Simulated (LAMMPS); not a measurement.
Melting line of C (diamond structure) by solid-liquid coexistence.

Method: classical MD, pair style gw, file SiC.gw; code LAMMPS.

```
P (GPa)  melting point  enthalpy of fusion          solid         liquid
-------  -------------  ------------------  -------------  -------------
0          2420 ± 48 K        0.45 eV/atom  7.926 Å³/atom  9.442 Å³/atom
2          2510 ± 50 K        0.47 eV/atom  7.877 Å³/atom  9.182 Å³/atom
5          2580 ± 52 K        0.50 eV/atom  7.777 Å³/atom  8.884 Å³/atom
```

Caution: the potential SiC.gw is made for SiC, not for the elements. Its diamond is far less dense than the real one, and it melts far below the melting temperatures of real carbon.

Caution: at ambient pressure real C sublimes or decomposes before or as it melts, so this liquid is the model's.

Caution: in nature this polymorph isn't the stable one over the whole range of temperature at this pressure, and short runs keep a crystal in its starting form.

Caution: the error of the potential's melting point is set to 2 % at least, a picked allowance for cell size and run length.

Compare the slope of the melting line with the Clausius-Clapeyron value from the lowest pressure. T ΔV/ΔH = 2424 K × 1.52 Å³ / 0.451 eV = 51 K/GPa (1 eV/Å³ = 160.2 GPa); the first two rows, before rounding, give 44 K/GPa, within the errors of the melting points.
